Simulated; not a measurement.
Base system: PbTiO$_{3}$ in the cubic perovskite structure (space group Pm-3m, No. 221; a = 3.920 Å).

Level of theory: PBEsol, PAW, 420 eV (scalar-relativistic without spin-orbit coupling), earlier PAW set.

For the base:

The valley order is Γ 1.58 eV; a point along ⟨100⟩, about 0.1 Å⁻¹ from Γ 1.58 eV; X along ⟨100⟩ 1.58 eV; a point along ⟨111⟩, about 0.7 Å⁻¹ from Γ 2.61 eV and the density comes out as 8.36 g/cm³. The shortest interatomic distance comes out as 1.960 Å.

It is then changed as follows: a hydrostatic pressure of 0.9 GPa.

Task: What does the calculation give for the valley order, density and shortest interatomic distance after the change?

Result: The valley order (the lowest conduction-band minima on the path, energy above the VBM, named in the base's zone) goes from Γ 1.58 eV; a point along ⟨100⟩, about 0.1 Å⁻¹ from Γ 1.58 eV; X along ⟨100⟩ 1.58 eV; a point along ⟨111⟩, about 0.7 Å⁻¹ from Γ 2.61 eV to Γ 1.57 eV; a point along ⟨100⟩, about 0.1 Å⁻¹ from Γ 1.57 eV; X along ⟨100⟩ 1.58 eV; a point along ⟨111⟩, about 0.7 Å⁻¹ from Γ 2.61 eV; the density increases by 0.04 g/cm³, from 8.36 g/cm³ to 8.40 g/cm³; the shortest interatomic distance drops by 0.003 Å to 1.957 Å.

Spin-orbit coupling, missing from the scalar runs, can matter with Pb. The levels and masses belong to the bands next to the band gap. Load acts through the strain it causes; cell and atoms are relaxed under it. Stability against distortions was not tested. All final runs are without spin polarisation. Many cubic perovskites are stable only at high temperature; tilts and polar distortions were not tested. This is not the structure that PbTiO3 has at room temperature and ambient pressure.
